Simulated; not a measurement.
Base system: TlBr in the CsCl type structure (space group Pm-3m, No. 221; a = 4.0532 Å). Axes: x, y, z lie along the cube axes.

Calculations: plane-wave PAW DFT at the PBE level (unnamed code 420 eV), without spin-orbit coupling.

Strains are applied to the cell and any free atomic positions relax; under biaxial strain the out-of-plane vector relaxes too.

One change was made to it. Results:

The band gap hardly moves (1.99 eV against 2.00 eV); the volume per atom increases by 0.11 Å³ to 33.40 Å³.

Which change produced these results?
(A) biaxial strain +0.83 %, plane normal [111], relaxed out of plane
(B) biaxial strain +0.42 %, plane normal [111], relaxed out of plane
(C) biaxial strain +1.25 %, plane normal [111], relaxed out of plane

B, biaxial strain +0.42 %, plane normal [111], relaxed out of plane. For comparison, the volume per atom in the other runs: biaxial strain +1.25 %, plane normal [111], relaxed out of plane gives 33.66 Å³; biaxial strain +0.83 %, plane normal [111], relaxed out of plane gives 33.52 Å³.

With Tl present, leaving out spin-orbit coupling can change the band edges. No phonon test of stability was made.
